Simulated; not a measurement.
System: interstitial O in TiO2 (Pbcn) (charge state -2). All values below come from PBE, PAW (plane waves to 420 eV).

96-site cell at the relaxed PBE lattice, the Γ point alone, smearing 0.01 eV, spin-restricted, no finite-size correction. Static, classical nuclei. The charge state is imposed; whether it is stable for some Fermi level was not computed. Sites that were not tried may lie lower.

Barriers: single points on a 2×2×2 k-point mesh shifted by half a step at the bands' geometries (they differ from the bands' own by up to 0.05 eV, and are uncertain by about as much).

The step: several atoms move together, O the farthest. Atoms about the jump, Cartesian Å from the middle of the jump, before and after:

| atom | x0 | y0 | z0 | x1 | y1 | z1 |
|---|---|---|---|---|---|---|
| O1 | -0.32 | -0.24 | 0.29 | 0.32 | 0.24 | -0.29 |
| Ti2 | -1.86 | 0.54 | -0.89 | -1.63 | 0.66 | -0.82 |
| Ti3 | 0.33 | 1.44 | 1.36 | 0.37 | 1.49 | 1.38 |
| Ti4 | 0.20 | -1.87 | -0.85 | 0.34 | -1.83 | -0.83 |
| O5 | -1.83 | -1.50 | -0.48 | -1.29 | -1.21 | -0.12 |
| O6 | -0.72 | 2.06 | -0.13 | -0.86 | 2.19 | -0.05 |
| O7 | 1.87 | 0.53 | 0.76 | 2.04 | 0.59 | 1.03 |
| O8 | 1.60 | -0.88 | -1.71 | 1.73 | -0.91 | -1.79 |
| O9 | -0.88 | 0.48 | 2.46 | -0.85 | 0.43 | 2.31 |
| O10 | -0.82 | 0.43 | -2.52 | -0.87 | 0.49 | -2.59 |
| O11 | 1.44 | 1.90 | -1.74 | 1.43 | 1.99 | -1.81 |
| O12 | 1.40 | -2.29 | 0.68 | 1.39 | -2.24 | 0.74 |
| Ti13 | 2.70 | 0.76 | -0.94 | 2.39 | 0.70 | -0.87 |
| Ti14 | -1.81 | -1.12 | 1.50 | -2.00 | -1.26 | 1.63 |
| O15 | -2.95 | 0.49 | 0.72 | -2.93 | 0.45 | 0.72 |
| Ti16 | 2.74 | -1.21 | 1.45 | 2.73 | -1.18 | 1.58 |
| O17 | -0.65 | -2.30 | -2.59 | -0.63 | -2.25 | -2.53 |
| O18 | 1.42 | 3.22 | 0.71 | 1.41 | 3.22 | 0.67 |
| O19 | -0.66 | -2.31 | 2.34 | -0.68 | -2.34 | 2.40 |

Question: Give the saddle-point geometry and the barrier.

Answer: 
```tsv
atom	x	y	z
O1	-0.01	0.09	-0.10
Ti2	-1.75	0.58	-0.85
Ti3	0.35	1.44	1.28
Ti4	0.24	-1.83	-0.83
O5	-1.55	-1.41	-0.27
O6	-0.84	2.19	-0.11
O7	1.99	0.54	0.87
O8	1.69	-0.86	-1.73
O9	-0.88	0.42	2.36
O10	-0.86	0.47	-2.59
O11	1.43	1.92	-1.73
O12	1.38	-2.25	0.71
Ti13	2.69	0.78	-0.93
Ti14	-1.94	-1.20	1.65
O15	-2.93	0.47	0.72
Ti16	2.72	-1.19	1.50
O17	-0.64	-2.26	-2.57
O18	1.40	3.20	0.69
O19	-0.67	-2.33	2.37
```
It lies 0.46 eV above the start and 0.11 eV above the end. The saddle point's order was not checked.
